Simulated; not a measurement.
Cell and atoms of amorphous silicon oxide (Si24O47):

```xyz
71
Lattice="10.2501 0.0000 0.0000 0.0000 10.2501 0.0000 0.0000 0.0000 10.2501" Properties=species:S:1:pos:R:3 pbc="T T T"
Si     3.5092     4.4516     8.8060
Si     3.4582     6.3195     4.6876
Si     8.7756     5.9912     3.1574
Si     2.5114     7.0138     7.4954
Si     9.9812     9.7232     5.5358
Si     3.4215     2.2795     6.4464
Si     6.0136     4.3671     0.0798
Si     7.0978     3.4302     2.6158
Si     5.4167     9.4546     1.1583
Si     1.0952     1.9468     4.7276
Si     4.4683     9.0880     3.9680
Si     6.0757     3.2182     7.6573
Si     0.9719     4.3140    10.2023
Si     6.4172     0.2703     8.9048
Si     8.8927     7.1159     5.9661
Si     5.2940     3.8179     4.9685
Si     4.1691     9.6841     7.0088
Si     1.5338     6.3470     2.2306
Si     0.9260     1.6936     1.8457
Si     9.7478     6.6355     8.6502
Si     8.8634     8.8935     7.9739
Si     2.5029     9.2756     1.7816
Si     8.8866     1.3835     3.7118
Si     7.3815     7.0286     0.7064
O      1.7151     2.2111     3.2204
O      0.1278     6.0641     2.9778
O      2.9979     9.4563     3.3396
O      4.3159     5.0587     5.2598
O      2.4036     6.6258     5.8975
O      1.1848     6.9669     8.3965
O      6.3048     5.7956     0.7173
O     10.1165     8.0940     5.3491
O      6.6298     3.2246     1.0632
O      1.7524     5.3312     0.9777
O      4.3982     4.1845    10.1332
O      9.6949     1.1693     2.3041
O      6.5721     4.2565     8.7797
O      1.0698     0.3343     5.0717
O      4.2337     3.3457     7.6287
O     10.0220     5.1051     9.4880
O      5.8297     0.4837     0.1871
O      3.1594     8.5095     7.4513
O      8.7508    10.2477     4.5477
O      7.8909     9.8721     8.9123
O      4.4533     2.4151     5.1977
O      3.6000     5.9344     8.1824
O      8.3340     4.4714     2.7201
O      5.5472     9.5880     2.8127
O      7.8959     8.2025     6.7128
O      9.7372    10.0514     7.1102
O      4.5370     7.4838     4.2894
O      7.4462     2.0057     3.3191
O      1.7150     0.3712     1.2730
O      8.4093     6.8884     9.7414
O      1.6096     7.9058     1.7066
O      0.7045     2.8940     0.7574
O      2.0415     3.8578     9.0099
O      6.4123     1.7228     8.0915
O      5.8322     3.9964     3.4713
O      5.4192     9.5855     8.0257
O      3.4021     0.8831     7.2281
O      2.6840     5.9661     3.3144
O      6.4461     3.7073     6.1610
O      9.7763     2.4287     4.6594
O      6.4156     8.3193     0.6124
O      1.9562     2.7251     5.9087
O      8.0907     7.0816     2.1716
O      8.3019     6.2827     4.6892
O      4.6549     9.7545     5.4443
O      9.3255     6.0390     7.1226
O      3.8434     9.0970     0.8544
```

Calculation: PBE, scalar-relativistic without spin-orbit coupling (plane waves to 420 eV, PAW). The usual formal charges leave 2 electrons over, so the level spacing at the Fermi energy parts defect or band states and needn't be the band gap.

A CHGNet melt-quench gave the starting glass, which DFT then relaxed. O atoms were pushed apart under 1.9 Å during the dynamics, to hinder bonds among them. The hot cell started wider than the set density and was brought back towards it in steps. It is the lowest in DFT energy of 2 quenches. It is a model cell: composition and starting density were chosen by hand, and all elements were melted together. No dispersion term was used. Its density started from a set value of 2.25 and ended at 2.20 g/cm³. The simulated quench (nominally 150 K/ps over its main leg) is rapid and tends to freeze in more defects than a deposited or slowly cooled glass has. A cell of this size samples the disorder only roughly. The volume was free in the relaxation, at fixed shape. Stress components on the final sampling reach 1.7 GPa.

Neighbours within Si-Si 2.60 Å, Si-O 1.98 Å, O-O 1.58 Å count as bonded. Two cations that share two anions don't count as bonded, nor two that share one unless they lie closer than Si-Si 2.38 Å.

Task: Give the coordination numbers, mean bond lengths and angles.

Result: 
| Property | Result |
|---|---|
| Mean coordination of Si by anions | 3.96 (1 with 3, 23 with 4); 1 Si-Si bond besides |
| Mean coordination of O | 2.02 (46 with 2, 1 with 3) |
| Mean Si-O bond | 1.646 Å (spread 0.042 Å, 95 counted) |
| Mean Si-Si bond | 2.518 Å (spread 0.000 Å, 1 counted) |
| Bond angle at Si | mean 109.2°, spread 8.3° |
| Bond angle at O | mean 134.2°, spread 14.3° |

Task: Which atoms depart from the most common coordination of their element, if bonds to cations count as well as those to anions?

Result: Si20 has 5 (O70 1.69 Å, O30 1.74 Å, O54 1.75 Å, O40 1.77 Å, Si21 2.52 Å); O39 has 3 (Si1 1.77 Å, Si6 1.79 Å, Si12 1.85 Å).
